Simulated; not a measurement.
A 65-atom cell of N on the S site + 1 H in zinc-blende ZnS, charge 0, off equilibrium (a step of a relaxation). These are PBE, PAW (plane waves to 420 eV) values and carry that method's errors. 2×2×2 shifted k-points, no spin polarisation. The relaxation began from host sites, with small random moves. Other starts of this defect can end lower.

```
65
Lattice="10.887 0.000 0.000 0.000 0.000 -10.887 0.000 10.887 0.000" Properties=species:S:1:pos:R:3 pbc="T T T"
Zn     0.022    -0.001     0.013
Zn     0.218     2.929    -2.531
Zn     2.503     2.901    -0.168
Zn     2.747    -0.011    -2.681
N      1.337     4.047    -1.407
S      1.341     1.377    -4.066
S      4.046     1.386    -1.352
S      4.063     4.098    -4.054
Zn     0.200     5.255    -0.188
Zn    -0.002     8.148    -2.719
Zn     2.727     8.143    -0.004
Zn     2.556     5.242    -2.559
S      1.357     9.519    -1.359
S      1.373     6.779    -4.037
S      4.056     6.759    -1.366
S      4.075     9.526    -4.082
Zn     0.005    -0.002    -5.450
Zn    -0.001     2.733    -8.181
Zn     2.737     2.750    -5.449
Zn     2.708     0.008    -8.187
S      1.361     4.084    -6.804
S      1.380     1.399    -9.558
S      4.077     1.360    -6.801
S      4.060     4.060    -9.558
Zn     0.030     5.465    -5.445
Zn     0.015     8.137    -8.189
Zn     2.710     8.145    -5.437
Zn     2.724     5.439    -8.192
S      1.363     9.520    -6.814
S      1.344     6.744    -9.578
S      4.076     6.799    -6.804
S      4.079     9.521    -9.527
Zn     5.423     0.016    -0.012
Zn     5.428     2.719    -2.718
Zn     8.168     2.749     0.010
Zn     8.158    -0.006    -2.718
S      6.797     4.078    -1.361
S      6.809     1.368    -4.078
S      9.539     1.385    -1.366
S      9.561     4.058    -4.045
Zn     5.427     5.446     0.005
Zn     5.432     8.149    -2.707
Zn     8.179     8.147    -0.012
Zn     8.162     5.455    -2.687
S      6.799     9.524    -1.357
S      6.808     6.795    -4.086
S      9.543     6.783    -1.355
S      9.532     9.535    -4.078
Zn     5.445     0.002    -5.442
Zn     5.426     2.732    -8.181
Zn     8.154     2.725    -5.449
Zn     8.170     0.001    -8.169
S      6.804     4.086    -6.803
S      6.808     1.363    -9.531
S      9.533     1.367    -6.805
S      9.562     4.105    -9.567
Zn     5.420     5.435    -5.432
Zn     5.442     8.159    -8.167
Zn     8.163     8.170    -5.441
Zn     8.176     5.430    -8.182
S      6.807     9.528    -6.804
S      6.806     6.801    -9.524
S      9.528     6.799    -6.798
S      9.530     9.524    -9.533
H     -0.717     1.999    -3.509
```

### Question
Which atoms (counted from 1) feel the largest forces, and how much energy is released by the end of this relaxation?

### Answer

| atom | Fx | Fy | Fz | size (eV/Å) |
|---|---|---|---|---|
| Zn2 | 0.54 | 0.53 | 0.75 | 1.06 |
| Zn12 | -0.36 | -0.26 | 0.36 | 0.57 |
| Zn9 | 0.19 | -0.33 | -0.43 | 0.57 |
| Zn3 | -0.16 | 0.29 | -0.41 | 0.53 |
| N5 | 0.21 | 0.25 | 0.28 | 0.43 |
| H65 | 0.21 | 0.22 | 0.06 | 0.31 |
Relaxation lowers the energy by 1.79 eV.
